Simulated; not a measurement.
Cell and atoms of liquid or glassy (it is in mid-quench) Si$_{30}$N$_{40}$: The frame is taken from the quench, at a set temperature of 2392 K (mean kinetic temperature of the ramp that ends there 2484 K), run with the CHGNet potential and a short-range wall. N atoms were pushed apart under 1.9 Å during the dynamics, to hinder bonds among them. The volume is set by the preparation, not predicted. It is a model cell: composition and starting density were chosen by hand, and all elements were melted together. The stretch lasted under a few ps.

```
CELL_PARAMETERS angstrom
      9.45493     0.00000     0.00000
      0.00000     9.45493     0.00000
      0.00000     0.00000     9.45493
ATOMIC_POSITIONS crystal
  Si 0.94260 0.82206 0.17838
  Si 0.61789 0.98510 0.65340
  Si 0.17193 0.80908 0.37516
  Si 0.79099 0.53420 0.61337
  Si 0.48635 0.18861 0.20316
  Si 0.09299 0.18738 0.57450
  Si 0.37282 0.97301 0.10545
  Si 0.04577 0.58285 0.54354
  Si 0.72181 0.77298 0.83818
  Si 0.84904 0.01587 0.48266
  Si 0.31701 0.28637 0.82801
  Si 0.82169 0.77156 0.40796
  Si 0.04432 0.41550 0.82629
  Si 0.79865 0.21688 0.76372
  Si 0.24961 0.75084 0.06069
  Si 0.21337 0.03531 0.85796
  Si 0.33656 0.44822 0.07239
  Si 0.47189 0.56199 0.88588
  Si 0.02240 0.93802 0.70703
  Si 0.80050 0.54264 0.07100
  Si 0.17056 0.27387 0.13943
  Si 0.42171 0.19691 0.47942
  Si 0.93679 0.09582 0.98855
  Si 0.71079 0.29757 0.39263
  Si 0.95105 0.32010 0.30446
  Si 0.97825 0.67525 0.86075
  Si 0.50344 0.45829 0.59910
  Si 0.66843 0.02302 0.99843
  Si 0.21306 0.44704 0.41173
  Si 0.30474 0.01326 0.60404
  N  0.00994 0.01313 0.55309
  N  0.08975 0.58591 0.72435
  N  0.45570 0.32883 0.07505
  N  0.16182 0.63430 0.41685
  N  0.20383 0.87701 0.67963
  N  0.31884 0.61635 0.96476
  N  0.89877 0.66684 0.54160
  N  0.55129 0.20590 0.36954
  N  0.02120 0.03636 0.85925
  N  0.28414 0.90410 0.96198
  N  0.91547 0.78925 0.75491
  N  0.02015 0.18825 0.13458
  N  0.36527 0.13475 0.80964
  N  0.62839 0.93427 0.81797
  N  0.83171 0.68103 0.21460
  N  0.54716 0.98825 0.13218
  N  0.21527 0.34379 0.97473
  N  0.72470 0.13645 0.62049
  N  0.85937 0.39035 0.73193
  N  0.30997 0.14942 0.14550
  N  0.13988 0.28489 0.72196
  N  0.37715 0.39693 0.48718
  N  0.81920 0.94439 0.04821
  N  0.20406 0.42825 0.20702
  N  0.92991 0.50955 0.94793
  N  0.85196 0.18391 0.39733
  N  0.67145 0.44531 0.50552
  N  0.67040 0.61435 0.73703
  N  0.95057 0.90115 0.35012
  N  0.24706 0.15229 0.47996
  N  0.04865 0.76269 0.05423
  N  0.05331 0.37017 0.45827
  N  0.55678 0.63360 0.63515
  N  0.45624 0.40997 0.77595
  N  0.77742 0.17662 0.96275
  N  0.47465 0.06001 0.58706
  N  0.79925 0.41446 0.24500
  N  0.26407 0.86054 0.23269
  N  0.70944 0.89448 0.50261
  N  0.64869 0.63329 0.97675
```

The numbers are results of PBE, scalar-relativistic without spin-orbit coupling (plane waves to 420 eV, PAW), not measurements. Sampling: the zone centre alone; Fermi-Dirac width 0.1 eV; no spin polarisation.

Q: What static pressure (without the ions' kinetic part) does the frame have on this sampling and cutoff?

A: 0.76 GPa

Q: Predict the force on each atom.

A: 
```
atom     Fx     Fy     Fz
----  -----  -----  -----
Si1   -4.81   1.10  -2.23
Si2    2.54   1.35  -3.36
Si3    1.26   2.50   1.45
Si4   -1.54  -2.42   2.30
Si5   -1.33   0.90  -4.41
Si6    0.00   2.76  -1.45
Si7   -4.22   1.23   1.71
Si8    2.53  -0.70   2.35
Si9   -0.01  -1.11   0.55
Si10  -1.98   3.93  -2.50
Si11  -2.71   7.39  -0.35
Si12  -0.88  -1.81  -2.09
Si13  -0.66   0.24  -2.13
Si14  -0.96   2.55   0.43
Si15  -4.88   2.85   0.18
Si16   2.40  -2.61  -0.05
Si17  -2.68   1.58   0.55
Si18   4.25   0.44  -1.40
Si19   1.18  -4.41   2.00
Si20  -1.31   1.05   4.06
Si21   1.06  -4.75  -2.63
Si22  -2.12   2.44   1.98
Si23  -4.07  -0.12   7.77
Si24  -0.03   2.42  -0.51
Si25  -2.58  -2.30  -2.17
Si26   4.15  -2.82   3.52
Si27   0.97   1.92   0.25
Si28   0.94  -0.99  -0.65
Si29   2.95   0.91  -3.93
Si30  -1.73  -2.47  -0.08
N31    0.71   4.23   1.70
N32   -0.69  -2.51   2.27
N33    4.64  -0.36   1.06
N34    0.62  -2.63   0.72
N35    0.11   3.56   1.97
N36    0.84  -1.63   1.85
N37   -3.95  -0.74  -2.51
N38    2.11   0.46  -3.59
N39    5.03  -0.21  -3.41
N40    1.26   0.35   0.79
N41   -3.50   4.38   0.33
N42   -1.46   0.05   0.13
N43   -0.54  -8.38   0.08
N44    0.55  -2.23   3.23
N45    0.15   1.33   1.49
N46    0.17   3.11  -0.29
N47   -1.09   1.45  -4.16
N48    0.70  -1.06   2.40
N49    1.14  -1.71  -1.12
N50    1.61  -3.03   2.63
N51    0.32   0.15   0.94
N52   -1.20  -0.50  -0.34
N53    3.86  -1.57   1.46
N54    1.27   2.85   5.47
N55    0.76   1.85   0.61
N56    0.28   0.99  -1.13
N57   -0.42  -2.38   0.03
N58    1.03   1.21  -2.69
N59   -0.88  -2.64  -1.84
N60   -0.23  -2.50   1.51
N61    4.09  -1.67  -3.02
N62    0.34   0.06   0.55
N63   -2.43   1.49   1.51
N64   -1.29  -0.11   0.53
N65   -2.06   2.18  -4.59
N66   -1.87  -0.90  -1.32
N67    0.54  -1.87  -0.18
N68    2.36  -1.88  -3.01
N69    1.56  -0.41  -0.05
N70   -0.20   0.17   0.83
```
(forces in eV/Å)
